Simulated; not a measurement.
```
CELL_PARAMETERS angstrom
      0.00000     4.29170     4.29659
      4.29659     0.00000     4.29659
      4.29659     4.29170     0.00000
ATOMIC_POSITIONS crystal
  Zn 0.00000 0.00000 0.00000
  Mg 0.00000 0.00000 0.50000
  Zn 0.00000 0.50000 0.00000
  Mg 0.00000 0.50000 0.50000
  Mg 0.50000 0.00000 0.00000
  Zn 0.50000 0.00000 0.50000
  Mg 0.50000 0.50000 0.00000
  Zn 0.50000 0.50000 0.50000
  O  0.25000 0.25000 0.25000
  O  0.25000 0.25000 0.75000
  O  0.25000 0.75000 0.25000
  O  0.25000 0.75000 0.75000
  O  0.75000 0.25000 0.25000
  O  0.75000 0.25000 0.75000
  O  0.75000 0.75000 0.25000
  O  0.75000 0.75000 0.75000
```

The mixing enthalpy is taken against the end members in the rock salt type (which need not be the stable form of ZnO), relaxed in the same cell and mesh.

Method: PBE (plane waves to 420 eV, PAW). Scalar-relativistic, without spin–orbit coupling; PBE gaps are too small against experiment. Its k-point mesh 4×4×4, Fermi–Dirac width 0.01 eV.

### Question
Give the composition and order of this alloy cell, and its volume, bond lengths, mixing enthalpy and gap.

### Answer
A 16-atom cell of (Mg,Zn)O started in the rock salt structure, site fractions Mg 0.500, Zn 0.500, short-range order -0.33 in the first shell of the mixed sites (0 is random, a negative value favours unlike neighbours), space group P4/mmm at the end, an ordered arrangement that its symmetry holds.
```
Quantity                                                                                                Value
----------------------------------------------------------  -------------------------------------------------
volume per atom                                                                                       9.90 Å³
O–Zn bonds                                                       2.147 Å on average, from 2.146 to 2.148 (24)
Mg–O bonds                                                       2.147 Å on average, from 2.146 to 2.148 (24)
mixing enthalpy per site of the mixed sublattice                                                      -13 meV
departure of the mean lattice parameter from Vegard's line  under 0.15 %, inside the noise of the relaxations
PBE gap over the mesh and listed points off it                                                        1.47 eV
```
